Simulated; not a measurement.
Functionals compared on a constructed model of the (111)A surface of zinc-blende GaAs, Ga-terminated, 2x2 O adatom at H3 (bottom of the slab: 3 H on 4 bottom sites), in the program (plane waves, PAW). The structure was relaxed with PBE; the other rows are single points on it. Cutoff 420 eV (500 eV for r2SCAN).

Model: 36-atom slab, 13.2 Å thick at the start with caps and adatoms (thin: gaps and levels are the slab's own), 3x3x1 mesh, Fermi-Dirac 0.025 eV, dipole correction, 8 atoms held, the rest relaxed; start symmetry kept, larger cells not searched; spin-polarised, ending with about 0.7 μB a cell, a value that depends on the mesh; orders that need a larger cell were not tried, no spin-orbit, no U. The slab shows no gap on its mesh. In PBE it lies 0.12 eV a 1x1 cell over the lowest computed structure of the same composition (2x2 O adatom at T4). These notes are the PBE run's. r2SCAN: The program's check for a lower electronic state was not made.

```
functional  work function of the top face (eV)          rough cost of the single point
----------  ----------------------------------  --------------------------------------
PBE                                       4.22                                       –
r2SCAN                              (withheld)  about 30 core-minutes (a rough figure)
```

**Question.** Complete the blanks.

**Answer.** 
- r2SCAN, work function of the top face (eV): 4.39

The program is a quantum-chemistry and plane-wave code.
